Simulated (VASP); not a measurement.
GaN: band gap against strain

GaN (zinc blende, F-43m, 11.120 Å³/atom and stress up to 0.18 GPa in the relaxed cell, cube axes along x, y and z) under an equal strain ε along x and y, with z held. LDA in VASP (plane waves, PAW), 600 eV, 12×12×12 Γ-centred mesh, Gaussian smearing 0.05 eV; ions are relaxed, or left where forces stay under 0.02 eV/Å, within the symmetry of each cell. Gaps are the smallest on the run's k-mesh, which can miss an edge that lies off it, without spin-orbit coupling; in all rows the valence edge lies at Γ and the conduction edge at Γ.

Here s stands for strain and Eg for gap.

```csv
strain (%),gap (eV)
0.00,1.934
0.50,1.854
1.00,1.774
1.50,1.695
3.00,?
```

Q: Using a straight line, estimate the missing Eg at s = 3.00 from the other rows, showing the fit.

A: Means: s 0.75000, Eg 1.8143. About the means, the sum of products is -0.19925 and the sum of squares of s is 1.2500; the slope is their ratio. Least squares gives Eg = 1.9338 - 0.15940·s. Residuals (row less fit): 0.0002, -0.0001, -0.0004, 0.0003; standard error 0.0004 (degrees of freedom: 2). Over these rows the gap moves by -15.94 ± 0.03 eV per unit strain. At the withheld row, Eg = 1.9338 - 0.15940 × 3.0 = 1.4556 eV. The calculation gives 1.461 eV, 0.0054 eV above the prediction (1.1 % of the range of Eg in the table). The row lies outside the fitted rows, so this is an extrapolation. The scatter of the fitted rows lies at the last printed digit.

A polynomial of degree 2 through the 6 other runs of the series gives 1.461 there, so most of the miss is curvature that the fit leaves out. GaN is here a metastable form; wurtzite is the usual one. Rows are the converged runs of the series near zero and its far end; series whose fitted rows scatter by over a few per cent of the range, as at a crossing or softening among them, aren't shown in this form, nor equations of state whose B0' disagrees with the runs' pressures. Most that stay on the fit to the last digits aren't either.
